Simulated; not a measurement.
**GaSb: element substitutions**

Base system: GaSb in the zinc blende structure (space group F-43m, No. 216; a = 6.214 Å).

Each row replaces one element on all its sites; cell and atoms are relaxed.

Level of theory: Kohn–Sham DFT with the PBE functional, run with PAW and 420 eV plane waves, no SOC, earlier PAW set.

```json
[
 {"variant": "base", "shortest interatomic distance": "2.691 Å", "density": "5.30 g/cm³", "band gap": "zero"},
 {"variant": "Sb → B", "shortest interatomic distance": "2.140 Å", "density": "4.43 g/cm³", "band gap": "zero"},
 {"variant": "Sb → P", "shortest interatomic distance": "2.384 Å", "density": "4.01 g/cm³", "band gap": "1.58 eV"},
 {"variant": "Sb → Co", "shortest interatomic distance": "2.308 Å", "density": "5.64 g/cm³", "band gap": "zero"},
 {"variant": "Ga → Zn", "shortest interatomic distance": "2.650 Å", "density": "5.43 g/cm³", "band gap": "zero"}
]
```

With Sb present, leaving out spin-orbit coupling can change the band edges. Stability against distortions was not tested. As relaxed here, GaB, GaCo and ZnSb are hypothetical phases, not in the database extracts checked. Seeded moments were not kept for Sb → Co. The final runs are not spin-polarised. An odd electron count without spin: ZnSb. A zero or small gap of GaSb can be the functional's error rather than a property of the material.
